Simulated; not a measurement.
# A computed series for ZnCu2SnS4: point defects

The reference is an 8-atom supercell of ZnCu₂SnS₄ (space group I-4, No. 82) at its relaxed geometry.

```
CELL_PARAMETERS angstrom
     -2.68698     2.68698     5.37717
      5.37396     0.00000     0.00000
      0.00000     5.37396     0.00000
ATOMIC_POSITIONS crystal
  Cu 0.00000 0.00000 0.00000
  Cu 0.50000 0.25000 0.25000
  Zn 0.50000 0.75000 0.75000
  Sn 0.00000 0.50000 0.50000
  S  0.74013 0.62965 0.89853
  S  0.74013 0.11048 0.36134
  S  0.25987 0.89853 0.11048
  S  0.25987 0.36134 0.62965
```

One neutral defect a cell, atoms relaxed at fixed cell.

Calculations: PBEsol (plane waves to 420 eV, PAW, scalar-relativistic without spin-orbit coupling), earlier PAW set.

```json
[
 {"change": "perfect supercell", "largest displacement of a host atom from its site in the perfect cell": "–", "pressure": "0.0 GPa"},
 {"change": "Sn on a Cu site (antisite), symmetric start", "largest displacement of a host atom from its site in the perfect cell": "0.26 Å", "pressure": "17.8 GPa"},
 {"change": "Cu on a Zn site (antisite)", "largest displacement of a host atom from its site in the perfect cell": "0.05 Å", "pressure": "-2.7 GPa"},
 {"change": "Al on a Cu site, symmetric start", "largest displacement of a host atom from its site in the perfect cell": "0.21 Å", "pressure": "8.1 GPa"},
 {"change": "Cu on a Sn site (antisite)", "largest displacement of a host atom from its site in the perfect cell": "0.14 Å", "pressure": "-7.9 GPa"}
]
```

The magnetic state is the one reached from the starting moments; the real material's order can differ, and small cells can't hold many antiferromagnetic ones. The cell is small, so the values are those of an ordered compound at a high defect concentration; dilute-limit values will differ. The mesh was chosen for an insulator and is coarse for the gapless case. Defects with a symmetric start kept the site's symmetry and may sit on a saddle; the others started slightly shaken. Starting moments died away, wholly or in part, for Sn on a Cu site (antisite), Cu on a Zn site (antisite), Al on a Cu site and Cu on a Sn site (antisite); another magnetic solution may exist. Spin-polarised in the final run: Sn on a Cu site (antisite), Cu on a Zn site (antisite), Al on a Cu site and Cu on a Sn site (antisite); the other runs are not.

The program is a code for electronic structure.
